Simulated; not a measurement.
# Refining one setting for WC (P1, 2 atoms in the cell)

```xyz
2
Lattice="2.9166 0.0000 0.0000 -1.4583 2.5258 0.0000 0.0000 0.0000 2.8394" Properties=species:S:1:pos:R:3 pbc="T T T"
W     -0.0097    -0.0118     0.0132
C      1.4680     0.8538     1.4065
```

Level of theory: PBE (plane waves, PAW).

The starting cell comes from a database of computed structures (which also holds hypothetical and non-ambient phases and stackings), without a prior relaxation at this level. Its atoms were displaced at random from the sites of space group no. 187. Spin polarisation is off. The program's pressure includes its estimate of the finite-basis (Pulay) stress.

Held fixed: hamiltonian.xc = pbe; hamiltonian.pseudopotentials = {kind: paw} (the program's default PAW files); scf.occupations.method = fermi_dirac; scf.occupations.width = 0.1 eV.

ΔF is the free energy per atom less that of the last row (32 32 28).

```tsv
kpoints.mp_grid.grid	ΔF (meV/atom)	pressure (GPa)	largest force (eV/Å)	k-points	iterations
1 1 1	1959.3	11.90	0.485	1	7
2 2 2	423.3	6.77	0.501	8	7
3 3 3	151.8	7.66	0.631	14	6
4 4 4	26.5	3.28	0.499	36	6
5 5 5	6.1	3.12	0.600	63	6
6 6 5	1.47	2.88	0.592	92	6
7 7 6	3.6	3.14	0.599	148	6
9 9 8	-0.46	2.83	0.594	325	6
10 10 9	-1.32	2.80	0.600	452	6
12 12 11	-0.52	2.82	0.598	794	6
14 14 13	-0.08	2.81	0.591	1276	6
17 17 15	-0.05	2.80	0.593	2168	6
20 20 18	0.02	2.81	0.592	3604	6
25 25 23	0.00	2.81	0.592	7188	6
32 32 28	0.00	2.81	0.592	14340	6
```

Pressure within 1 GPa of the last row: from kpoints.mp_grid.grid = 4 4 4 on; the one before it is off by 4.9 GPa. The value it settles on is 2.8 GPa at this level of theory and with the other settings as held.

Keys are those of the program.
